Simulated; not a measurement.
## MoSe2, stacking variants

Base system: MoSe2 in the 2H-MoS2 type structure (space group P6_3/mmc, No. 194; layered, stacked along the Cartesian z axis).

```
CELL_PARAMETERS angstrom
      3.22780     0.00000     0.00000
     -1.61390     2.79535     0.00000
      0.00000     0.00000    12.34694
ATOMIC_POSITIONS crystal
  Mo 0.33333 0.66667 0.25000
  Mo 0.66667 0.33333 0.75000
  Se 0.33333 0.66667 0.61470
  Se 0.66667 0.33333 0.11470
  Se 0.66667 0.33333 0.38530
  Se 0.33333 0.66667 0.88530
```

Each stacking is fully relaxed; a/√3 is a third of the long diagonal of a hexagonal layer's cell, and shifts in brackets are in units of the in-plane vectors.

All numbers come from plane-wave PAW DFT at the PBEsol-D3(BJ) level (unnamed code 420 eV), no spin-orbit coupling.

Notes on the quantities. energy relative to the base: σ→0; gap character: in this cell's own zone, which can be folded.

| change | band gap | energy relative to the base | gap character | shortest interatomic distance |
|---|---|---|---|---|
| base | 0.54 eV | 0 meV/atom | indirect, Γ → K–Γ (47 % along) | 2.503 Å |
| one layer a cell, next layer not shifted, start P-6m2 | 1.05 eV | +61 meV/atom | indirect, A → K–Γ (47 % along) | 2.503 Å |
| two layers a cell, second shifted by a/√3 one way, start P-6m2 | 0.53 eV | +1 meV/atom | indirect, Γ → K–Γ (41 % along) | 2.503 Å |
| two layers a cell, second turned by 180° and shifted by a/√3 one way, start P6_3/mmc | 1.02 eV | +57 meV/atom | indirect, Γ → K–Γ (47 % along) | 2.503 Å |
| one layer a cell, next layer shifted by a/√3 one way, start R3m | 0.54 eV | +1 meV/atom | indirect, T → Γ–S₀ (59 % along) | 2.502 Å |

Stability against distortions was not tested. Labels are those of the standard path for the cell's own space group.
